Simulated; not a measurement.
Start from Cs in the bcc (W type) structure (space group Im-3m, No. 229; a = 6.2752 Å).

The other end (x = 1) is K in the bcc (W type) structure (space group Im-3m, No. 229): 76.71 Å³/atom, gap zero.

Calculations: r2SCAN (PAW, without spin-orbit coupling).

Before the change:

- Volume per atom = 123.55 Å³

It is then changed as follows: K replaces 75.0 % of the Cs, ordered in a cell of 4 atoms (starting symmetry Fm-3m) and fully relaxed.

Tabulated Pauling electronegativity and covalent radius: Cs 0.79, 2.44 Å; K 0.82, 2.03 Å.

Starting cell:

```yaml
crystal:
  lattice:
    - [-5.61296, -5.61296, 0.00000]
    - [-5.61296, 0.00000, -5.61296]
    - [0.00000, -5.61296, -5.61296]
  atoms:
    - { symbol: K, position: [0.00000, 0.00000, 0.00000] }
    - { symbol: K, position: [0.25000, 0.25000, 0.25000] }
    - { symbol: K, position: [0.50000, 0.50000, 0.50000] }
    - { symbol: Cs, position: [0.75000, 0.75000, 0.75000] }
```

Problem. What happens to the volume per atom?

Solution. The volume per atom falls by 37.418 Å³ (123.55 Å³ → 86.14 Å³).

Each cell is one ordered arrangement of few atoms, which overstates ordering effects compared with a random alloy. Whether these cells are dynamically stable was not tested. The final runs are not spin-polarised.
